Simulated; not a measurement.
The parent structure is InAs in the zinc blende structure (space group F-43m, No. 216; a = 6.186 Å).

The other end (x = 1) is InSb in the zinc blende structure (space group F-43m, No. 216): 36.52 Å³/atom, gap zero.

All numbers come from PBE/PAW, without spin-orbit coupling.

One thing is altered: Sb replaces 25.0 % of the As, ordered in a cell of 8 atoms (starting symmetry R3m) and fully relaxed.

Starting cell:

```
CELL_PARAMETERS angstrom
     -3.15235     0.00000    -3.15235
     -3.15235     3.15235     0.00000
      6.30470     9.45706    -9.45706
ATOMIC_POSITIONS crystal
  Sb 0.93750 0.93750 0.18750
  As 0.18750 0.18750 0.43750
  As 0.43750 0.43750 0.68750
  As 0.68750 0.68750 0.93750
  In 0.00000 0.00000 0.00000
  In 0.25000 0.25000 0.25000
  In 0.50000 0.50000 0.50000
  In 0.75000 0.75000 0.75000
```

Problem. Estimate the effect on the mixing energy, mean first-shell distances and deviation of the volume from the linear.

Solution. The mixing energy amounts to +0.02 eV/atom (to 0.01 eV only: unlike meshes or grids); the mean first-shell distances amounts to As–In 2.702 Å (end compound 2.679 Å), Sb–In 2.814 Å (end compound 2.873 Å); the deviation of the volume from the linear (Vegard-type) interpolation comes out as -0.1 %.

These are small ordered cells, not random alloys; other orderings at the same x differ. Spin-orbit coupling, missing from the scalar runs, can matter with Sb. Whether these cells are dynamically stable was not tested. All final runs are without spin polarisation. A zero or small gap of In4SbAs3, InAs and InSb can be the functional's error rather than a property of the material.
